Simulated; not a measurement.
This input is the reference run, MgSe in the rock salt structure (space group Fm-3m, No. 225), computed with r2SCAN (plane waves to 500 eV, PAW, no SOC):

Input:
```yaml
crystal:
  lattice:
    - [0, 2.7360797141, 2.7360797141]
    - [2.7360797141, 0, 2.7360797141]
    - [2.7360797141, 2.7360797141, 0]
  atoms:
    - { symbol: Se, position: [0, 0, 0] }
    - { symbol: Mg, position: [0.5, 0.5, 0.5] }
basis: { ecutwfc: 500, ecutrho_ratio: 4, xc_grid: 4, fft_grid_basis: typed }
kpoints: { mp_grid: { grid: [10, 10, 10] } }
hamiltonian:
  xc: r2scan
  dispersion: none
  pseudopotentials: { kind: paw }
scf: { occupations: { method: fermi_dirac, width: 0.05 }, convergence: { dr2_threshold: 0.0000000002 } }
output: { forces: true, stress: true }
checkpoint: { write: state.ck, write_every: 1000 }
```

### Question
Write the input for this change: uniaxial strain ε_zz = +0.85 %, all other strain components held at zero; the atoms relax in the strained cell.

### Answer
Input:
```yaml
crystal:
  lattice:
    - [0, 2.7360797141, 2.7593363917]
    - [2.7360797141, 0, 2.7593363917]
    - [2.7360797141, 2.7360797141, 0]
  atoms:
    - { symbol: Se, position: [0, 0, 0] }
    - { symbol: Mg, position: [0.5, 0.5, 0.5] }
basis: { ecutwfc: 500, ecutrho_ratio: 4, xc_grid: 4, fft_grid_basis: typed }
kpoints: { mp_grid: { grid: [10, 10, 10] } }
hamiltonian:
  xc: r2scan
  dispersion: none
  pseudopotentials: { kind: paw }
scf: { occupations: { method: fermi_dirac, width: 0.05 }, convergence: { dr2_threshold: 0.0000000002 } }
relax: { f_tol: 0.005, max_steps: 50 }
output: { forces: true, stress: true }
checkpoint: { write: state.ck, write_every: 1000 }
```
This is the input that was run.

Stability against distortions was not tested.
